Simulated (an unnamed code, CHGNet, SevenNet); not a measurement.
Lattice constant a of SrO2 (I4/mmm, No. 139; structure not from a measured cell) at several levels of theory

No measured value is used here.

```csv
level (code),value (Å)
CHGNet 0.3.0,3.576
SevenNet-0,3.580
SevenNet-l3i5,3.579
LDA (unnamed code),3.475
PBE (unnamed code),3.564
PBEsol (unnamed code),3.514
PBE-D3(BJ) (unnamed code),3.540
PBE-D4 (unnamed code),3.544
r²SCAN (unnamed code),3.538
r²SCAN-D4 (unnamed code),3.530
r²SCAN+rVV10 (unnamed code),3.524
HSE06 (unnamed code),3.538
```

CHGNet 0.3.0, SevenNet-0, SevenNet-l3i5, LDA, PBE, PBEsol, PBE-D3(BJ), PBE-D4, r²SCAN, r²SCAN-D4, r²SCAN+rVV10, HSE06: the relaxation could not lower the start's symmetry, so the cell can be a saddle point above a distorted one. K meshes differ between the levels. The unnamed code's density-functional and Hartree–Fock values are scalar-relativistic unless marked +SOC, with PAW data made under PBE.

Machine-learned potentials (CHGNet 0.3.0, SevenNet-0, SevenNet-l3i5) are trained on DFT data: a solid inside that data is no test of them.

The unnamed code is a first-principles code.
